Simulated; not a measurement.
# Worked example: self-consistent single point of YN (Fm-3m, 2 atoms in the cell) in the unnamed code

Computed with PBE (plane waves, PAW; the unnamed code).

The input file:

Unnamed-code input:
```yaml
# YN
crystal:
  lattice:
    - [0.000000, 2.427800, 2.427800]
    - [2.427800, 0.000000, 2.427800]
    - [2.427800, 2.427800, 0.000000]
  atoms:
    - { symbol: Y, position_ang: [0.000000, 0.000000, 0.000000] }
    - { symbol: N, position_ang: [2.427800, 2.427800, 2.427800] }
basis:
  ecutwfc: 420.0
kpoints:
  mp_grid:
    grid: [9, 9, 9]
hamiltonian:
  xc: pbe
  pseudopotentials:
    kind: paw
scf:
  occupations:
    method: fermi_dirac
    width: 0.01
output:
  forces: true
  eigenvalues: true
  stress: true
```

Output (repeated stretches shortened):

```
WARN dft: RAYON_NUM_THREADS=1 ignored (pool sized by the plan → 1); use --threads N
Pseudopotentials: kind: paw
Pseudopotential: Y, paw, valence charge 11
Pseudopotential: N, paw, valence charge 5
Crystal: 2 atoms, lattice volume = 28.620 Å³
Basis set: ecut = 420 eV, 537 PW (Γ), exchange–correlation on 48×48×48 points (8 copies of the dense FFT grid, shifted against one another)
Bands: 12, of which v1, the nominal top of the filled ones, is band 8 counted from 1 (7 counted from 0)
Symmetry: 48 space group operations
Space group: Fm-3m (ITA 225), of the structure as read, at distance tolerance 3.1e-5 Å
k-points: 35 of 729
Initial density: superposition of atomic densities (neutral atoms: chi_scale 0, normalization atom), corrected by the library's trained network
Initial wavefunctions: pseudopotential atomic-orbital guess
Eigensolver: davidson
Functional: x = pbe(κ = 0.804, μ = 0.2195149727645171), c = pbe(β = 0.06672455060314922)
SCF iter   1: F=—  HF=-4236.065431 eV  |F-HF|=—  |Δ(HF+E_count)|=         —  Δρ=4.37e-4  dr2=4.18e-5  ethr=1.77e-3  ⟨swp⟩=6.0  Hψ=2277  notcnv=0
all-band conjugate gradients solve this SCF's bands
preconditioner: auto → none
SCF iter   2: F=—  HF=-4236.065522 eV  |F-HF|=—  |Δ(HF+E_count)|=   9.10e-5  Δρ=2.03e-4  dr2=3.29e-6  ethr=2.61e-7  ⟨swp⟩=2.9  Hψ=1206  notcnv=0
SCF iter   3: F=—  HF=-4236.065534 eV  |F-HF|=—  |Δ(HF+E_count)|=   1.13e-5  Δρ=1.11e-4  dr2=8.08e-7  ethr=2.05e-8  ⟨swp⟩=2.0  Hψ=665  notcnv=0
iter 4 did not close the SCF: its close was put off for the readings that it lacked (scf_convergence_deferred on its scf_iter line)
SCF iter   4: F=-4236.065540 eV  HF=-4236.065540 eV  |F-HF|=1.25e-8  |Δ(HF+E_count)|=   5.82e-6  Δρ=8.81e-6  dr2=1.83e-8  ethr=5.05e-9  ⟨swp⟩=2.0  Hψ=672  notcnv=0
iter 5 did not close the SCF: its close was put off for the readings that it lacked (scf_convergence_deferred on its scf_iter line)
SCF iter   5: F=-4236.065540 eV  HF=-4236.065540 eV  |F-HF|=1.69e-9  |Δ(HF+E_count)|=   1.58e-9  Δρ=3.28e-6  dr2=2.31e-9  ethr=1.15e-10  ⟨swp⟩=2.5  Hψ=629  notcnv=0
SCF iter   6: F=-4236.065540 eV  HF=-4236.065540 eV  |F-HF|=1.82e-12  |Δ(HF+E_count)|=  9.31e-10  Δρ=3.85e-7  dr2=1.73e-11  ethr=1.45e-11  ⟨swp⟩=1.4  Hψ=1245  notcnv=0
SCF 1 converged in 6 iterations: F = -4236.065540 eV  dr2 = 1.73e-11
SCF converged after 6 iterations
Free energy (F): -4236.065540 eV
Harris-Foulkes:  -4236.065540 eV  (|F-HF|=1.82e-12)
Internal energy: -4236.065539 eV  (E = F + TS)
E sigma→0 (E₀):  -4236.065539 eV
Entropy (-TS):   -0.000000 eV (-0.000 meV/atom)
Fermi energy:    12.363932 eV
--- Per-component energies (eV) ---
  E_band       = -44.832218
  E_kinetic    = 438.631847
  E_local      = -594.428716  (includes V_loc(G=0)·N_el)
  E_nonlocal   = 94.871498
  E_hartree    = 183.486158
  E_xc         = -236.081479
  E_vxc        = -278.991475  (∫ρ·V_xc dr)
  E_paw        = -2952.239412  (= ΣΔE_a)
  E_vpaw       = -71.887852  (= ΣTr[D̂ρ^β])
  E_aug_tail   = 0.000098  (compensation charges beyond the density's cutoff)
  E_ewald      = -1170.305534
  E_smearing   = -0.000000  (= −TS)
  E_closure    = 0.000000  (closes the sum)
  Σ components = -4236.065540   (vs F -4236.065540, Δ=0.00e0)
--- Forces (eV/Å), atoms counted from 1 ---
  atom   1  Y     -0.00000000     0.00000000     0.00000000
  atom   2  N      0.00000000    -0.00000000     0.00000000
  max |Σ_I F_I| component: 5.92e-30 eV/Å
--- Stress (GPa, compression-positive) ---
        5.290022       0.000000       0.000000
       -0.000000       5.290022      -0.000000
        0.000000       0.000000       5.290022
  P = ⅓ Tr σ = 5.2900 GPa (52.900 kbar)
  The stress holds the Pulay correction. Without it, at fixed plane waves, as pw.x and ABINIT print it: P = 5.0045 GPa
--- Band table (eV; the first three rows and the last of 35) ---
  k-point 0: bands = ["-28.4495", "-8.0858", "-8.0858", "-8.0858", "-0.6798", "12.2598", "12.2598", "12.2598", "15.4345", "15.4345", "15.4345", "16.6209"]
  k-point 1: bands = ["-28.4344", "-8.2502", "-8.0963", "-8.0963", "-0.4567", "11.5109", "11.8397", "11.8397", "15.5310", "15.7417", "15.7417", "17.3131"]
  k-point 2: bands = ["-28.3956", "-8.6348", "-8.1226", "-8.1226", "0.0884", "10.1438", "11.0450", "11.0450", "15.8406", "16.5466", "16.5466", "18.6815"]
  k-point 34: bands = ["-28.2785", "-8.8217", "-8.6609", "-8.4688", "0.2795", "9.9760", "10.6609", "10.7664", "15.7926", "16.9732", "19.7962", "20.1903"]
```

The run converged in 6 iterations.

The starting cell has typed, rounded lattice constants, without a prior relaxation at this level. Its lattice was rescaled by up to half a per cent. With a pressure of about 5 GPa the cell is away from its equilibrium volume at this level. The unnamed code's pressure includes its estimate of the finite-basis (Pulay) stress.
